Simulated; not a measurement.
Starting geometry of a relaxation of a model of hydrogenated amorphous carbon (C$_{60}$H$_{16}$), as a machine-learned potential (CHGNet) and a short ab initio anneal left it, thermal displacements included (the thermostat lags, so the frame can be far hotter than the set 300 K). It is a model cell: composition and starting density were chosen by hand, and all elements were melted together.

```xyz
76
Lattice="8.6828 0.0000 0.0000 0.0000 8.6828 0.0000 0.0000 0.0000 8.6828" Properties=species:S:1:pos:R:3 pbc="T T T"
C      8.5684     6.5321     1.1645
C      5.9264     4.2578     0.0351
C      6.6327     3.0760     8.3756
C      5.7664     0.4949     1.0234
C      6.1551     8.6711     3.7661
C      8.0834     5.2968     0.7432
C      6.1636     3.5762     4.5580
C      3.1615     2.6612     4.6267
C      8.3228     5.6906     6.6478
C      5.6822     1.4207     3.7034
C      7.2167     0.4323     1.6001
C      5.0543     7.7830     7.8158
C      5.7383     6.4687     0.9620
C      8.6151     3.7542     4.2149
C      2.9260     8.2484     4.3083
C      0.1642     4.2972     0.2408
C      1.5127     8.5971     7.3225
C      3.0454     0.3975     5.5440
C      6.0946     7.8544     4.8618
C      1.7592     2.5335     6.9395
C      8.3219     0.4030     0.6873
C      1.3864     6.7787     3.0520
C      1.9661     2.5317     3.5657
C      2.5226     8.3099     6.5620
C      2.4322     1.6943     2.5446
C      0.1903     7.7711     0.4507
C      4.9883     4.5114     4.4306
C      1.6645     7.5318     4.1988
C      3.6947     3.8908     4.4867
C      6.6189     5.3567     0.6743
C      2.4329     6.2179     2.1587
C      1.2089     1.3494     7.7135
C      6.5623     2.0762     6.2046
C      8.1257     3.0549     8.6234
C      7.0242     8.2332     2.8127
C      1.6189     4.3727     0.0942
C      0.3395     6.6569     7.0286
C      4.4571     1.0573     1.1734
C      0.1575     6.4952     2.5246
C      7.6677     7.0446     3.2436
C      2.3740     5.1186     1.1510
C      4.4826     4.1952     8.6533
C      0.8735     3.3992     3.3917
C      3.6602     6.8773     2.1591
C      3.8559     5.0217     0.8501
C      5.7706     2.4903     7.2830
C      5.6172     7.8170     0.3626
C      5.9928     2.1639     4.7732
C      3.7152     3.2252     7.9508
C      0.7449     7.5473     8.0320
C      3.2386     1.8198     5.7418
C      4.5508     6.1413     1.4512
C      4.2594     2.2918     7.0793
C      7.5131     4.1347     4.7866
C      0.1610     1.6148     8.5540
C      3.7170     8.1467     3.0904
C      7.0569     6.8170     4.6827
C      7.5880     5.5263     5.5788
C      2.3401     3.4451     7.9892
C      3.4564     0.7037     2.4395
H      0.8858     8.0620     4.7110
H      7.6223     2.3763     6.0835
H      7.5743     7.5844     5.2661
H      4.7015     0.0178     7.3913
H      4.1492     0.9558     0.2103
H      1.8098     1.6536     1.5579
H      5.1923     5.5452     4.2262
H      0.4296     4.0587     2.5916
H      3.4701     4.3697     3.6017
H      1.0305     2.9773     6.3156
H      5.4140     2.1408     2.9219
H      4.3622     6.7939     7.6476
H      0.6439     6.9883     6.0139
H      5.6528     8.1141     5.8013
H      4.6773     2.1467     1.4295
H      2.4669     7.2610     6.5127
```

The numbers are results of PBE-D3(BJ), scalar-relativistic without spin-orbit coupling (plane waves to 420 eV, PAW), not measurements. Sampling: one k-point at (1/4, 1/4, 1/4); Fermi-Dirac width 0.05 eV; no spin polarisation. The cell may change its volume and shape.

Cut-offs for bonds: C-C 1.74 Å, C-H 1.30 Å, H-H 0.90 Å.

Task: What does the relaxation do?

Result: The energy falls by 238 meV/atom in 49 steps, and the largest force component goes from 8.89 to 0.026 eV/Å. The run converged. The volume changes by -2.8 %, to 636.2 Å³ (the energy change holds a step of up to some meV/atom where a fresh plane-wave basis is taken at the new cell). Stress components of up to 0.0 GPa stay. Mean coordination at one set of cut-offs (metal atoms count anions alone where O, N, F or Cl are present): C 2.97 to 3.07, H 1.00 to 1.00. A later run seeded with moments lost them.

Task: Which 12 atoms move most, and how (Å, apart from the cell's own change and a common shift)?

Result: 
```json
[
 {"atom": "H73", "dx": "1.12", "dy": "-1.45", "dz": "0.99"},
 {"atom": "H72", "dx": "1.16", "dy": "-0.34", "dz": "-0.70"},
 {"atom": "H67", "dx": "-0.54", "dy": "0.37", "dz": "1.07"},
 {"atom": "H63", "dx": "0.87", "dy": "0.76", "dz": "-0.16"},
 {"atom": "C57", "dx": "0.52", "dy": "0.94", "dz": "0.01"},
 {"atom": "H61", "dx": "0.22", "dy": "-0.97", "dz": "0.24"},
 {"atom": "C19", "dx": "0.24", "dy": "0.99", "dz": "0.05"},
 {"atom": "C27", "dx": "-0.27", "dy": "0.28", "dz": "0.86"},
 {"atom": "H69", "dx": "-0.58", "dy": "0.35", "dz": "0.62"},
 {"atom": "H65", "dx": "-0.69", "dy": "-0.47", "dz": "0.27"},
 {"atom": "C7", "dx": "-0.15", "dy": "0.60", "dz": "0.62"},
 {"atom": "C58", "dx": "0.11", "dy": "0.81", "dz": "-0.25"}
]
```
